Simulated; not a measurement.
Input:

```yaml
crystal:
  lattice:
    - [0.00000, 2.26581, 2.26581]
    - [2.26581, 0.00000, 2.26581]
    - [2.26581, 2.26581, 0.00000]
  atoms:
    - { symbol: Ga, position: [0.00000, 0.00000, 0.00000] }
    - { symbol: N, position: [0.25000, 0.25000, 0.25000] }
```

Level of theory: PBE with spin-orbit coupling, rigid bands (plane waves, PAW). Condition of this run: hydrostatic pressure of -4 GPa (compression positive) (the target of the relaxation). Geometry: cell and atoms relaxed with PBEsol, then loaded as said.

Question: What conductivity effective mass do dilute electrons have at 300 K?

Answer: 0.160 mₑ.

Question: Predict the hole conductivity mass (n e² τ/σ) at 300 K, by direction if it differs.

Answer: 1.00 mₑ.

Question: And the band gap?

Answer: 1.61 eV at this level; semilocal functionals usually fall short of the measured gap.

Rigid bands, one relaxation time for all states, no polarons. Geometry: cell and atoms relaxed with PBEsol.

GaN under load (space group F-43m) is not the form stable at room temperature and pressure; it is a metastable, high-pressure, high- or low-temperature or hypothetical form.
